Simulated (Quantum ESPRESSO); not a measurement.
Output of a Quantum ESPRESSO run (abridged):

```
     Message from routine setup:
     using ibrav=0 with symmetry is DISCOURAGED, use correct ibrav instead
     G-vector sticks info
     --------------------
     sticks:   dense  smooth     PW     G-vecs:    dense   smooth      PW
     Sum        2011    1603    507                51961    37209    6773

     bravais-lattice index     =            0
     lattice parameter (alat)  =      11.3069  a.u.
     unit-cell volume          =    1086.3582 (a.u.)^3
     number of atoms/cell      =            6
     number of atomic types    =            2
     number of electrons       =        52.00
     number of Kohn-Sham states=           31
     kinetic-energy cutoff     =      40.0000  Ry
     charge density cutoff     =     200.0000  Ry
     scf convergence threshold =      1.0E-09
     mixing beta               =       0.5000
     number of iterations used =            8  plain     mixing
     Exchange-correlation= SLA  PZ   NOGX NOGC
                           (   1   1   0   0   0   0   0)

     crystal axes: (cart. coord. in units of alat)
               a(1) = (  -0.538245   0.538245   0.648525 )
               a(2) = (   0.538245  -0.538245   0.648525 )
               a(3) = (   0.538245   0.538245  -0.648525 )

     reciprocal axes: (cart. coord. in units 2 pi/alat)
               b(1) = (  0.000000  0.928945  0.770980 )
               b(2) = (  0.928945  0.000000  0.770980 )
               b(3) = (  0.928945  0.928945  0.000000 )

     ./pb_lda_v1.uspp.F.UPF
     Pseudo is Ultrasoft + core correction, Zval = 14.0
     Using radial grid of  899 points,  6 beta functions with:
     Q(r) pseudized with  6 coefficients,  rinner =    1.000   1.000   1.000
                                                       1.000   1.000

     ./se_lda_v1.uspp.F.UPF
     Pseudo is Ultrasoft + core correction, Zval =  6.0
     Using radial grid of  877 points,  6 beta functions with:
     Q(r) pseudized with  8 coefficients,  rinner =    1.300   1.300   1.300
                                                       1.300   1.300

     atomic species   valence    mass     pseudopotential
     Pb               14.00   207.20000     Pb( 1.00)
     Se                6.00    78.97100     Se( 1.00)

     16 Sym. Ops., with inversion, found ( 8 have fractional translation)

   Cartesian axes

     site n.     atom                  positions (alat units)
         1        Pb     tau(   1) = (   0.0000000   0.0000000   0.3242626  )
         2        Pb     tau(   2) = (   0.0000000   0.0000000   0.9727878  )
         3        Se     tau(   3) = (   0.1397499   0.6779948   0.0000000  )
         4        Se     tau(   4) = (   0.3984950  -0.1397499   0.6485252  )
         5        Se     tau(   5) = (   0.3984950   0.1397499   0.0000000  )
         6        Se     tau(   6) = (   0.1397499   0.3984950   0.6485252  )

     number of k points=    13  Gaussian smearing, width (Ry)=  0.0147
                       cart. coord. in units 2pi/alat
        k(    1) = (   0.0000000   0.0000000   0.0000000), wk =   0.0312500
        k(    2) = (   0.2322363   0.2322363   0.0000000), wk =   0.1250000
        k(    3) = (  -0.4644726  -0.4644726   0.0000000), wk =   0.0625000
   [... 10 lines left out ...]

     Dense  grid:    51961 G-vectors     FFT dimensions: (  54,  54,  54)

     Smooth grid:    37209 G-vectors     FFT dimensions: (  48,  48,  45)

     Initial potential from superposition of free atoms

     starting charge      51.9962, renormalised to      52.0000

     negative rho (up, down):  3.115E-02 0.000E+00

     Self-consistent Calculation

     iteration #  1     ecut=    40.00 Ry     beta= 0.50
     Davidson diagonalization with overlap
     ethr =  1.00E-02,  avg # of iterations =  2.1

     Threshold (ethr) on eigenvalues was too large:
     Diagonalizing with lowered threshold

     Davidson diagonalization with overlap
     ethr =  2.26E-04,  avg # of iterations =  2.0

     negative rho (up, down):  2.977E-02 0.000E+00

     total energy              =    -500.91818233 Ry
     estimated scf accuracy    <       0.11285928 Ry

     iteration #  2     ecut=    40.00 Ry     beta= 0.50
     Davidson diagonalization with overlap
     ethr =  2.17E-04,  avg # of iterations =  2.2

     negative rho (up, down):  2.996E-02 0.000E+00

     total energy              =    -500.93908986 Ry
     estimated scf accuracy    <       0.01503928 Ry

     iteration #  3     ecut=    40.00 Ry     beta= 0.50
     Davidson diagonalization with overlap
     ethr =  2.89E-05,  avg # of iterations =  3.0

     negative rho (up, down):  2.983E-02 0.000E+00

     total energy              =    -500.94128073 Ry
     estimated scf accuracy    <       0.00190082 Ry

   [... 3 blocks of this kind left out ...]

     iteration #  7     ecut=    40.00 Ry     beta= 0.50
     Davidson diagonalization with overlap
     ethr =  1.21E-09,  avg # of iterations =  6.5

     negative rho (up, down):  3.008E-02 0.000E+00

     total energy              =    -500.94156869 Ry
     estimated scf accuracy    <       0.00000004 Ry

     iteration #  8     ecut=    40.00 Ry     beta= 0.50
     Davidson diagonalization with overlap
     ethr =  7.49E-11,  avg # of iterations =  7.7

     negative rho (up, down):  3.007E-02 0.000E+00

     End of self-consistent calculation

          k = 0.0000 0.0000 0.0000 (  4663 PWs)   bands (ev):

    -9.4003  -9.4003  -9.4003  -9.3544  -9.3237  -9.3202  -9.3202  -9.3140
    -9.3009  -9.2815  -7.4800  -6.3447  -3.9689  -3.9689  -0.8482  -0.1290
     2.7522   3.0293   3.4604   3.4604   4.2045   4.3992   4.3992   4.6408
     4.6632   7.5575   9.8201   9.8201  10.8452  10.8452  11.6849

          k = 0.2322 0.2322 0.0000 (  4643 PWs)   bands (ev):

    -9.4157  -9.3979  -9.3828  -9.3413  -9.3251  -9.3198  -9.3197  -9.3188
    -9.3105  -9.2836  -7.2416  -6.4715  -4.2660  -4.0669  -0.7407  -0.4116
     2.5513   2.9293   3.1373   3.8832   4.5865   4.9403   5.0059   5.4953
     5.7977   6.3167   8.9149   9.8001   9.8602  10.3956  10.9253

   [... 11 blocks of this kind left out ...]

     the Fermi energy is     7.5259 ev

!    total energy              =    -500.94156875 Ry
     estimated scf accuracy    <          9.5E-10 Ry
     smearing contrib. (-TS)   =      -0.00073306 Ry
     internal energy E=F+TS    =    -500.94083569 Ry

     The total energy is F=E-TS. E is the sum of the following terms:
     one-electron contribution =     -79.60818205 Ry
     hartree contribution      =      71.40315465 Ry
     xc contribution           =    -243.23853739 Ry
     ewald contribution        =    -249.49727089 Ry

     convergence has been achieved in   8 iterations

     negative rho (up, down):  3.007E-02 0.000E+00

     Forces acting on atoms (cartesian axes, Ry/au):

     atom    1 type  1   force =    -0.00000000   -0.00000000    0.00000000
     atom    2 type  1   force =     0.00000000    0.00000000    0.00000000
     atom    3 type  2   force =     0.00684613    0.00684613   -0.00000000
     atom    4 type  2   force =    -0.00684613   -0.00684613   -0.00000000
     atom    5 type  2   force =    -0.00684613    0.00684613    0.00000000
     atom    6 type  2   force =     0.00684613   -0.00684613    0.00000000

     Total force =     0.019364     Total SCF correction =     0.000013

     negative rho (up, down):  3.007E-02 0.000E+00
          total   stress  (Ry/bohr**3)                   (kbar)     P=      -26.75
  -0.00018052   0.00000000   0.00000000          -26.55        0.00        0.00
   0.00000000  -0.00018052   0.00000000            0.00      -26.55        0.00
   0.00000000   0.00000000  -0.00018458            0.00        0.00      -27.15

   JOB DONE.
```

Problem. Write an input that gives this output.

Solution. Other spellings and defaults could give the same log, and not every line can be read from it. The input that was run (DFT, LDA (PZ), plane waves, GBRV 1.5 ultrasoft (LDA) pseudopotentials):

```fortran
&CONTROL
    calculation = 'scf'
    prefix = 'pbse2'
    outdir = './tmp/'
    pseudo_dir = './'
    tprnfor = .true.
    tstress = .true.
/
&SYSTEM
    ibrav = 0
    nat = 6
    ntyp = 2
    ecutwfc = 40
    ecutrho = 200
    occupations = 'smearing'
    smearing = 'gauss'
    degauss = 0.0147
/
&ELECTRONS
    conv_thr = 1.0d-9
    mixing_beta = 0.5
/
ATOMIC_SPECIES
Pb   207.2000  pb_lda_v1.uspp.F.UPF
Se    78.9710  se_lda_v1.uspp.F.UPF
CELL_PARAMETERS {bohr}
  -6.08586110     6.08586110     7.33278554
   6.08586110    -6.08586110     7.33278554
   6.08586110     6.08586110    -7.33278554
ATOMIC_POSITIONS {crystal}
Pb    0.25000000    0.25000000    0.00000000
Pb    0.75000000    0.75000000    0.00000000
Se    0.62982000    0.12982000    0.75964000
Se    0.37018000    0.87018000    0.24036000
Se    0.12982000    0.37018000    0.50000000
Se    0.87018000    0.62982000    0.50000000
K_POINTS {automatic}
4 4 4  0 0 0
```

The starting cell comes from a database of computed structures (which also holds hypothetical and non-ambient phases and stackings), without a prior relaxation at this level. Its lattice was rescaled by a random factor within 2.5 % of one. The run gives no clean gap (levels at the Fermi energy touch, overlap or are partly filled at this smearing), which alone does not show that the compound is a metal.
